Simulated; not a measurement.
A periodic model of liquid or glassy (it is in mid-quench) Al48O72: The frame is taken from the quench, at a set temperature of 1350 K (mean kinetic temperature of the ramp that ends there 1465 K), run with the CHGNet potential and a short-range wall. O atoms were pushed apart under 1.9 Å during the dynamics, to hinder bonds among them. The volume is set by the preparation, not predicted. It is a model cell: composition and starting density were chosen by hand, and all elements were melted together. The stretch lasted under a few ps.

```xyz
120
Lattice="10.6978 0.0000 0.0000 0.0000 10.6978 0.0000 0.0000 0.0000 10.6978" Properties=species:S:1:pos:R:3 pbc="T T T"
Al     5.5932     6.2626     8.9791
Al     2.6127     3.8753     4.5581
Al     5.7294     0.3442     8.7000
Al     5.3466     4.4582     5.8260
Al     8.1113     7.2358     7.0685
Al     8.5125     1.2928     9.3640
Al     7.7367     7.3988    10.2605
Al     5.6632     7.5738     5.7615
Al     2.7056     6.7493     9.7731
Al     0.1222     5.4447     5.6167
Al     2.0117     2.0146     1.7031
Al     2.9211     6.3356     6.7670
Al     5.4522     4.3534     2.9038
Al     3.3125     1.2340     9.5197
Al     9.3719     2.7502     1.0418
Al     3.7926     1.7214     6.6321
Al     3.8759     8.7943     9.8392
Al     2.5639     0.7301     4.5182
Al     9.6056     9.4959     8.1352
Al     5.9921     3.3170     8.1931
Al     0.3967     0.4078    10.3594
Al     8.0646     3.1693     3.7976
Al     0.9197     8.6444     5.7498
Al     1.0760     3.2288     7.7906
Al     2.3123     9.7471     1.4195
Al     7.9483     6.0259     3.7166
Al     5.2843     7.3516     2.1517
Al     3.6415     9.6168     6.6878
Al     0.6058     7.4080     2.9985
Al     7.6604     0.4412     3.2210
Al     2.8377     5.5614     1.9116
Al    10.6366     5.8899     8.3245
Al     8.7077     8.8145     4.7235
Al    10.3951    10.3924     2.9776
Al     8.4302     4.2989     6.5773
Al     6.1249    10.6299     5.6465
Al    10.4352     2.3282     5.0510
Al     8.0350     4.5190     9.6607
Al     0.4351     4.8854     0.0173
Al     3.4263     4.2181     9.4655
Al     0.2957     4.3740     2.7458
Al     0.2056     8.0180     0.0371
Al     6.3082     2.1319     0.4652
Al     0.8712     0.3453     7.3199
Al     3.3140     8.2134     3.9616
Al     6.0200     9.6373     0.5737
Al     8.3164     7.9655     2.0078
Al     4.9345     1.7707     3.6413
O      6.2949     0.3372     1.8249
O      5.5409     2.9024     1.8989
O      8.7849     2.6503     5.3142
O      5.2243     4.5689     9.4633
O      4.7033     5.6170     1.8623
O      7.9599     3.1350     8.3769
O      7.4369     7.3038     5.3361
O     10.3047     4.1145     7.1111
O      6.7926     1.6175     4.1381
O      0.9016     0.5126     1.3826
O      5.6344     9.6071     9.4938
O      0.5793     3.1268     1.3799
O      7.1143     6.5051     2.2389
O      3.1583     2.5111     0.0383
O      0.4484     6.0081     1.7234
O      1.3997     0.9807     8.9685
O      2.4035     5.2260     0.1521
O      2.7630     6.7964     3.0882
O      4.5085     7.2732    10.0986
O      8.8135     5.5365     5.3053
O      3.2041     1.7378     2.9598
O      0.1950     1.2181     3.7320
O      4.9907     8.1999     4.0546
O      7.3527     9.9208     4.5666
O      3.4006    10.4113    10.6749
O      0.8371     6.7143     6.8771
O      2.6359     2.3468     5.4800
O      4.2992     8.6196     1.5382
O      0.4366     2.0974     6.7294
O      6.2322     7.1011     7.6229
O      6.8153     4.5505     4.2151
O      0.5800     9.2622     7.3426
O      6.4428     0.7341     7.1554
O      4.8269     3.0792     6.9486
O      4.5335     5.9262     5.7724
O      0.4819     8.8084     2.0188
O      9.2292     7.5127     0.4431
O      4.5011     0.6752     5.1510
O      9.4072     0.5208     8.0289
O      8.9141     8.8963     6.5958
O      2.1273     4.8090     6.0261
O     10.4449     9.5571     9.8475
O      1.9895     8.1037     0.3039
O      8.3727     8.1805     8.7897
O      7.6434     3.1804     0.1722
O      2.9425     2.8850     8.2303
O      0.7182     6.5225     9.8109
O     10.5616     9.5070     4.7216
O      3.3808     5.9085     8.3750
O      8.4534     1.8280     2.4658
O      6.9559     0.7640    10.0679
O      2.6735     9.8079     3.4863
O      5.3220     9.1728     6.2800
O      7.0143     8.3794     0.8635
O      9.2778     4.2085     2.9007
O      9.1763     7.4720     3.5017
O      3.9229     0.3032     7.7720
O      4.6424     3.5348     4.4369
O      2.7722     8.3179     5.5195
O      5.1821     1.9454     9.3283
O      3.0340     8.4560     8.2394
O      2.5400     4.2016     2.9914
O      0.9825     4.4682     9.1008
O      8.7981     5.7952     8.2465
O      0.6606     7.0367     4.6619
O      7.0195     5.9238    10.0003
O      9.6575     1.4584    10.5839
O      0.4674     4.0261     4.5459
O      8.8890     9.8430     2.4595
O      6.7240     4.5685     6.8085
O      2.2099     0.1256     6.1544
O      9.4193     4.5242    10.5560
```

Calculation: PBE, scalar-relativistic without spin-orbit coupling (plane waves to 420 eV, PAW). Sampling: the zone centre alone; Fermi-Dirac width 0.1 eV; no spin polarisation.

Task: What static pressure (without the ions' kinetic part) does the frame have on this sampling and cutoff?

Result: 3.38 GPa

Task: Give the forces on the atoms.

Result: 
| atom | Fx | Fy | Fz |
|---|---|---|---|
| Al1 | -1.63 | -0.05 | 0.45 |
| Al2 | 0.20 | -1.03 | 6.07 |
| Al3 | 1.60 | 2.53 | -2.59 |
| Al4 | 0.46 | -2.71 | -0.51 |
| Al5 | -1.22 | 1.25 | 2.44 |
| Al6 | -2.11 | 1.26 | -3.26 |
| Al7 | 2.87 | 2.21 | -2.18 |
| Al8 | 0.76 | -1.78 | -0.30 |
| Al9 | -2.00 | 0.77 | 0.50 |
| Al10 | 1.08 | 0.63 | 0.95 |
| Al11 | 1.30 | 1.64 | -2.20 |
| Al12 | -1.87 | -0.79 | -1.98 |
| Al13 | -0.05 | -0.47 | -0.54 |
| Al14 | -0.97 | 1.51 | -1.04 |
| Al15 | -2.57 | 1.44 | 0.79 |
| Al16 | -0.16 | 1.37 | 1.34 |
| Al17 | 0.18 | 4.26 | -1.16 |
| Al18 | -0.09 | 0.01 | -1.44 |
| Al19 | -1.21 | -2.32 | 0.34 |
| Al20 | 0.89 | -0.81 | 0.47 |
| Al21 | -1.12 | 0.24 | -1.80 |
| Al22 | -0.72 | -1.84 | -0.59 |
| Al23 | 0.10 | -3.28 | 0.82 |
| Al24 | 1.66 | 1.81 | 0.71 |
| Al25 | 1.28 | -2.45 | 0.77 |
| Al26 | 1.04 | -0.74 | 3.42 |
| Al27 | 0.78 | -1.07 | 1.21 |
| Al28 | -1.68 | -2.09 | 1.83 |
| Al29 | -0.25 | -1.94 | -0.40 |
| Al30 | -1.58 | -1.34 | -3.19 |
| Al31 | 1.04 | -0.12 | -0.69 |
| Al32 | 0.26 | -1.46 | -1.69 |
| Al33 | 0.97 | -0.73 | 3.08 |
| Al34 | 3.27 | -0.91 | 0.72 |
| Al35 | 2.16 | -1.85 | 1.42 |
| Al36 | 1.30 | 0.89 | 0.77 |
| Al37 | 1.62 | 0.60 | 1.51 |
| Al38 | -0.64 | -0.79 | -1.20 |
| Al39 | 0.88 | 0.99 | 0.59 |
| Al40 | -0.90 | -2.37 | -0.15 |
| Al41 | 0.40 | 0.44 | 0.64 |
| Al42 | -0.79 | 0.65 | 0.31 |
| Al43 | -0.93 | -1.67 | 0.69 |
| Al44 | -0.99 | 1.50 | 0.77 |
| Al45 | 0.20 | 0.15 | -3.17 |
| Al46 | -2.39 | 5.20 | 0.92 |
| Al47 | 1.76 | 0.81 | -1.23 |
| Al48 | 1.88 | 1.09 | -1.14 |
| O49 | -0.67 | -1.00 | -0.67 |
| O50 | -0.34 | 0.15 | 1.55 |
| O51 | -0.71 | 1.48 | 0.56 |
| O52 | -0.80 | -1.86 | -1.61 |
| O53 | -0.15 | 0.21 | 1.17 |
| O54 | -1.23 | -0.14 | 0.58 |
| O55 | -2.08 | 1.01 | -1.17 |
| O56 | -0.86 | 4.02 | -1.23 |
| O57 | -3.41 | 1.40 | 1.25 |
| O58 | 2.74 | -0.79 | -0.27 |
| O59 | -2.45 | -4.02 | 2.63 |
| O60 | -0.77 | 1.45 | 0.30 |
| O61 | -0.61 | 0.93 | 1.43 |
| O62 | -2.08 | 0.17 | 2.56 |
| O63 | 0.93 | -2.09 | 1.85 |
| O64 | 0.30 | -0.60 | 1.07 |
| O65 | 2.48 | -0.08 | 1.13 |
| O66 | -1.72 | 2.16 | 0.00 |
| O67 | 0.53 | -3.07 | 0.24 |
| O68 | 3.64 | -1.26 | 1.12 |
| O69 | -0.37 | -1.98 | 0.79 |
| O70 | 1.26 | 0.75 | 0.94 |
| O71 | 2.82 | -2.58 | -1.30 |
| O72 | 0.43 | 0.63 | -0.96 |
| O73 | -1.27 | 0.48 | -0.16 |
| O74 | -0.80 | -0.79 | 2.71 |
| O75 | -0.77 | -0.27 | -2.38 |
| O76 | 0.92 | 1.71 | -1.24 |
| O77 | -0.04 | -5.03 | -1.96 |
| O78 | 0.21 | 0.15 | -1.47 |
| O79 | -0.03 | 0.32 | -2.88 |
| O80 | -0.35 | 2.01 | 0.87 |
| O81 | 0.49 | 0.05 | 0.14 |
| O82 | 1.21 | 0.90 | -1.90 |
| O83 | -0.96 | 3.73 | 0.36 |
| O84 | 0.65 | 1.63 | -0.23 |
| O85 | 0.70 | -0.19 | 2.50 |
| O86 | -0.28 | 0.49 | -1.39 |
| O87 | 0.21 | 0.18 | 0.92 |
| O88 | -0.86 | -2.19 | -2.02 |
| O89 | 1.08 | 1.39 | 0.14 |
| O90 | 0.84 | -0.57 | 1.08 |
| O91 | 2.18 | 1.23 | -0.70 |
| O92 | 0.20 | 0.85 | 0.08 |
| O93 | -0.25 | -0.47 | 0.93 |
| O94 | -2.28 | -0.23 | 0.27 |
| O95 | -1.65 | 2.80 | -0.73 |
| O96 | -1.85 | 1.28 | -2.92 |
| O97 | -0.16 | -2.01 | 0.84 |
| O98 | 2.10 | 1.84 | -0.81 |
| O99 | 2.77 | -0.67 | 0.12 |
| O100 | -1.21 | 1.42 | -1.84 |
| O101 | -1.29 | 0.94 | 0.95 |
| O102 | 0.05 | -0.91 | 0.19 |
| O103 | -2.03 | 0.54 | -0.97 |
| O104 | -0.53 | -0.15 | -1.21 |
| O105 | 0.77 | 1.19 | 2.40 |
| O106 | -0.88 | 0.43 | -2.19 |
| O107 | -1.08 | -0.33 | 4.67 |
| O108 | -0.74 | 0.71 | 0.89 |
| O109 | 1.01 | 0.45 | 0.08 |
| O110 | -2.01 | 0.96 | -5.28 |
| O111 | 0.13 | -2.75 | -1.72 |
| O112 | 0.75 | 0.09 | -1.86 |
| O113 | -0.32 | -0.68 | -0.39 |
| O114 | -0.58 | -0.17 | 0.57 |
| O115 | 1.99 | 0.05 | 0.86 |
| O116 | 0.34 | -1.48 | -2.12 |
| O117 | -2.69 | -0.29 | 0.31 |
| O118 | 0.47 | -0.13 | 1.42 |
| O119 | 0.10 | -1.90 | -0.46 |
| O120 | 4.80 | -0.20 | 2.47 |
(forces in eV/Å)
